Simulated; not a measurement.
An unnamed-code run: Au with a change (uniaxial strain ε_xx = +1.12 %); DFT with PBE, PAW potentials and a 420 eV plane-wave cutoff in the unnamed code, without spin-orbit coupling, earlier PAW set.

Input:

Unnamed-code input:
```yaml
crystal:
  lattice:
    - [0, 2.0789709302, 2.0789709302]
    - [2.1022554046, 0, 2.0789709302]
    - [2.1022554046, 2.0789709302, 0]
  atoms:
    - { symbol: Au, position: [0, 0, 0] }
basis: { ecutwfc: 420, ecutrho_ratio: 4, xc_grid: 2, fft_grid_basis: typed }
kpoints: { mp_grid: { grid: [27, 27, 27] } }
hamiltonian:
  xc: pbe
  dispersion: none
  pseudopotentials: { paw: { folder: ./paw }, kind: paw }
scf: { occupations: { method: fermi_dirac, width: 0.1 }, convergence: { dr2_threshold: 0.0000000001 } }
relax: { f_tol: 0.005, max_steps: 50 }
output: { forces: true, stress: true }
checkpoint: { write: state.ck, write_every: 1000 }
```

Output:

```
Relaxation: its limit of steps is 50 (relax.max_steps)
WARN dft: RAYON_NUM_THREADS=1 ignored (pool sized by the plan → 1); use --threads N
Pseudopotentials: kind: paw
Pseudopotential: Au, paw, valence charge 19
Functional definition: PBE
Crystal: 1 atoms, lattice volume = 18.172 Å³
Basis set: ecut = 420 eV, 339 PW (Γ), exchange–correlation on 40×40×40 points (8 copies of the dense FFT grid, shifted against one another)
Bands: 14, of which v1, the nominal top of the filled ones, is band 10 counted from 1 (9 counted from 0)
Symmetry: 16 space group operations
Space group: I4/mmm (ITA 139), of the structure as read, at distance tolerance 2.6e-5 Å
k-points: 1470 of 19683
Initial density: superposition of atomic densities (chi_scale 0.1, normalization cell)
Initial wavefunctions: pseudopotential atomic-orbital guess
Eigensolver: davidson
Functional: x = pbe(κ = 0.804, μ = 0.2195149727645171), c = pbe(β = 0.06672455060314922)
SCF iter   1: F=—  HF=-13151.462857 eV  |F-HF|=—  |Δ(HF+E_count)|=         —  Δρ=6.45e-2  dr2=8.69e-1  ethr=3.10e-3  ⟨swp⟩=4.1  Hψ=99835  notcnv=0
all-band conjugate gradients solve this SCF's bands
preconditioner: auto → none
SCF iter   2: F=—  HF=-13151.256359 eV  |F-HF|=—  |Δ(HF+E_count)|=   2.06e-1  Δρ=2.88e-2  dr2=1.69e-1  ethr=3.10e-3  ⟨swp⟩=2.0  Hψ=38578  notcnv=0  defer=129
SCF iter   3: F=—  HF=-13151.212789 eV  |F-HF|=—  |Δ(HF+E_count)|=   4.36e-2  Δρ=4.90e-3  dr2=1.87e-3  ethr=8.91e-4  ⟨swp⟩=2.1  Hψ=33216  notcnv=0  defer=129
SCF iter   4: F=—  HF=-13151.214455 eV  |F-HF|=—  |Δ(HF+E_count)|=   1.67e-3  Δρ=5.09e-4  dr2=2.96e-5  ethr=9.82e-6  ⟨swp⟩=2.6  Hψ=38942  notcnv=0  defer=129
SCF iter   5: F=—  HF=-13151.214458 eV  |F-HF|=—  |Δ(HF+E_count)|=   2.55e-6  Δρ=2.66e-5  dr2=6.17e-8  ethr=1.56e-7  ⟨swp⟩=2.7  Hψ=33257  notcnv=0  defer=129
SCF iter   6: F=—  HF=-13151.214453 eV  |F-HF|=—  |Δ(HF+E_count)|=   4.41e-6  Δρ=1.02e-5  dr2=1.87e-8  ethr=3.25e-10  ⟨swp⟩=2.6  Hψ=33390  notcnv=0  defer=129
SCF iter   7: F=-13151.214453 eV  HF=-13151.214453 eV  |F-HF|=1.82e-12  |Δ(HF+E_count)|=   5.62e-9  Δρ=1.85e-7  dr2=2.93e-12  ethr=1.00e-12  ⟨swp⟩=3.5  Hψ=83454  notcnv=0
SCF 1 converged in 7 iterations: F = -13151.214453 eV  dr2 = 2.93e-12
relax step   1: F+E_penalty+E_count = -13151.21445318 eV  Δ(F+E_penalty+E_count) = +0.000e0 eV  max|allowed force component| = 0.000e0 eV/Å  Δτ_max = 0.0000 Å  (7 SCF iters, accepted)
SCF converged after 7 iterations
Free energy (F): -13151.214453 eV
Harris-Foulkes:  -13151.214453 eV  (|F-HF|=1.82e-12)
Internal energy: -13151.204129 eV  (E = F + TS)
E sigma→0 (E₀):  -13151.209291 eV
Entropy (-TS):   -0.010325 eV (-10.325 meV/atom)
Fermi energy:    18.868646 eV
--- Per-component energies (eV) ---
  E_band       = -235.800719
  E_kinetic    = 577.101072
  E_local      = -1795.182001  (includes V_loc(G=0)·N_el)
  E_nonlocal   = 98.128597
  E_hartree    = 770.634719
  E_xc         = -214.850464
  E_vxc        = -260.852403  (∫ρ·V_xc dr)
  E_paw        = -9731.659545  (= ΣΔE_a)
  E_vpaw       = -396.266983  (= ΣTr[D̂ρ^β])
  E_aug_tail   = 0.001631  (compensation charges beyond the density's cutoff)
  E_ewald      = -2855.378136
  E_smearing   = -0.010325  (= −TS)
  E_closure    = 0.000000  (closes the sum)
  Σ components = -13151.214453   (vs F -13151.214453, Δ=0.00e0)
  [band-id]    e_kinetic+e_local+e_nonlocal+2·e_hartree+e_vxc+e_vpaw+e_augmentation_tail = -235.800650   (vs E_band -235.800719, Δ=6.85e-5)
--- Forces (eV/Å), atoms counted from 1 ---
  atom   1  Au     0.00000000     0.00000000    -0.00000000
  max |Σ_I F_I| component: 1.23e-32 eV/Å
--- Stress (GPa, compression-positive) ---
       -1.622181       0.000000       0.000000
        0.000000      -1.437897      -0.000000
        0.000000       0.000000      -1.437897
  P = ⅓ Tr σ = -1.4993 GPa (-14.993 kbar)
  The stress holds the Pulay correction. Without it, at fixed plane waves, as pw.x and ABINIT print it: P = -1.5517 GPa
  The stress includes an estimate of the error left by incomplete SCF convergence (largest component -0.0003 GPa).
--- Band table ---
  band table: none
--- Relaxed structure (1 steps of the walk, 1 accepted, 0 SCFs on fresh bases) ---
  F+E_penalty+E_count = -13151.21445318 eV   max|allowed force component| = 0.000e0 eV/Å
  atoms:
    - { symbol: Au, position: [0.0, 0.0, 0.0] }
```

No phonon test of stability was made. The cell was made from Au in the fcc (Cu type) structure (space group Fm-3m, No. 225) by this change: uniaxial strain ε_xx = +1.12 %.
